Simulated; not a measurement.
Start of a relaxation of hcp Ti (0 0 1) on ZnSnO3 (0 0 1) (film strained to the substrate, started from cuts of the bulks and a machine-learned relaxation), prepared with a machine-learned potential:

```
CELL_PARAMETERS angstrom
      5.34199     0.00000     0.02854
     -2.67100     4.62630    -0.05653
      2.58362     0.12905    23.20652
ATOMIC_POSITIONS crystal
  Zn 0.89913 0.95239 0.15352
  Zn 0.60107 0.27913 0.06026
  Sn 0.56948 0.83105 0.65795
  Sn 0.26721 0.61393 0.07226
  O  0.57543 0.58342 0.12318
  O  0.28213 0.98137 0.12397
  O  0.88250 0.28820 0.12360
  O  0.00256 0.60865 0.92930
  O  0.65450 0.92531 0.92832
  O  0.31770 0.27723 0.92769
  Zn 0.48370 0.30314 0.35876
  Zn 0.18298 0.62396 0.25743
  Sn 0.55196 0.28854 0.18549
  Sn 0.83853 0.96062 0.28686
  O  0.14504 0.93355 0.32705
  O  0.86837 0.32850 0.32898
  O  0.46267 0.63959 0.33128
  O  0.56595 0.96572 0.22750
  O  0.17444 0.25782 0.22648
  O  0.85504 0.64777 0.22690
  Zn 0.10744 0.68063 0.56021
  Zn 0.73079 0.98799 0.45536
  Sn 0.12203 0.64601 0.39091
  Sn 0.42425 0.36454 0.49873
  O  0.73682 0.38210 0.60885
  O  0.48929 0.78100 0.52895
  O  0.03002 0.98759 0.59623
  O  0.10183 0.34994 0.44648
  O  0.74785 0.62787 0.43120
  O  0.41657 0.02537 0.42478
  Ti 0.33546 0.47656 0.75809
  Ti 0.31350 0.19330 0.64360
  Ti 0.90817 0.50466 0.67790
  Ti 0.84633 0.00012 0.76225
  Ti 0.83465 0.51771 0.79359
  Ti 0.35236 0.99851 0.76444
  Ti 0.35419 0.61360 0.87307
  Ti 0.01896 0.94839 0.87716
  Ti 0.67150 0.25301 0.88341
  Ti 0.97415 0.27514 0.97669
  Ti 0.62780 0.60235 0.97501
  Ti 0.29531 0.93031 0.97695
```

The numbers are results of PBE (plane waves to 420 eV, PAW), not measurements. No spin–orbit coupling; the runs are not spin-polarised. Its k-point mesh 6×6×1, Fermi–Dirac width 0.05 eV.

Held fixed: cell quantities a, b, gamma; free forces relaxed under 0.04 eV/Å.

Task: What does it relax into, and how much energy is released?

Result: The energy falls by 2.367 eV, and the end has space group P1.

```
CELL_PARAMETERS angstrom
      5.33964    -0.00186     0.16127
     -2.67363     4.62423     0.09142
      3.15266     1.21276    24.39842
ATOMIC_POSITIONS crystal
  Zn 0.83949 0.92890 0.15018
  Zn 0.58832 0.29868 0.06439
  Sn 0.73548 0.94294 0.68492
  Sn 0.24037 0.62819 0.07723
  O  0.51807 0.57052 0.12337
  O  0.23598 0.96478 0.12382
  O  0.83659 0.28621 0.12463
  O  0.06920 0.69067 0.93460
  O  0.72184 0.02030 0.93104
  O  0.39363 0.38698 0.93191
  Zn 0.32880 0.17740 0.34963
  Zn 0.07165 0.54742 0.25074
  Sn 0.47089 0.24629 0.18467
  Sn 0.71328 0.87158 0.28046
  O  0.00044 0.82850 0.32050
  O  0.72586 0.22074 0.32062
  O  0.31931 0.52721 0.32248
  O  0.46591 0.90345 0.22401
  O  0.07243 0.19381 0.22158
  O  0.75816 0.59067 0.22270
  Zn 0.15239 0.77749 0.55477
  Zn 0.55128 0.82370 0.43874
  Sn 0.96059 0.51118 0.37850
  Sn 0.20939 0.19309 0.48264
  O  0.86532 0.48977 0.61838
  O  0.33874 0.60111 0.51173
  O  0.28604 0.98781 0.62266
  O  0.92412 0.18847 0.43213
  O  0.56249 0.46062 0.41810
  O  0.23980 0.86775 0.41362
  Ti 0.63132 0.60680 0.77876
  Ti 0.49434 0.29696 0.66096
  Ti 0.10653 0.63633 0.67694
  Ti 0.09405 0.16007 0.76805
  Ti 0.13726 0.66716 0.79295
  Ti 0.58536 0.13854 0.78533
  Ti 0.44066 0.73164 0.88154
  Ti 0.11998 0.05806 0.87958
  Ti 0.76075 0.37776 0.88797
  Ti 0.00310 0.32162 0.97936
  Ti 0.70233 0.68819 0.97822
  Ti 0.34814 0.02724 0.97627
```
